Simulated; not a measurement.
# Si on the 1x1 (111) surface of fcc Al, one in a 2x2 cell, started at the site 'hollow Al-Al-Al over Al at depth 2.3 Å'

Computed with PBE (plane waves to 420 eV, PAW).

Slab: 17 atoms, 7.0 Å thick at the start under the adsorbate (thin: gaps and levels are the slab's own); k 6x6x1, smearing 0.1 eV, dipole-corrected; 8 atoms held, the rest relaxed; symmetry of the start imposed; spin-polarised, no spin-orbit, no U, no dispersion correction. The starting moment vanished. At the end it is bonded to 3 Al. In PBE it is, or lies within 0.03 eV of, the lowest of the starts that converged.

```yaml
adsorption_energy_against_bulk_silicon_per_atom: 0.63 eV
work_function_of_the_top_face: 4.69 eV
change_of_the_work_function: 0.66 eV
change_of_the_step_from_the_bottom_to_the_top_vacuum_level_against_the_clean_slab: 0.73 eV
energy_released_by_relaxation: 0.16 eV
height of the binding atom over the mean of the host atoms within 0.3 Å of the top one: 1.755 Å
magnetic_moment_of_the_cell: 0.00 μB
nearest_host_atoms_of_the_binding_atom: Al at 2.46 Å, Al at 2.46 Å, Al at 2.46 Å
largest_move_of_a_host_atom: 0.09 Å
cost: roughly 3 core-minutes
```

A negative adsorption energy means that the adsorbate is more stable on the surface than in its reference.
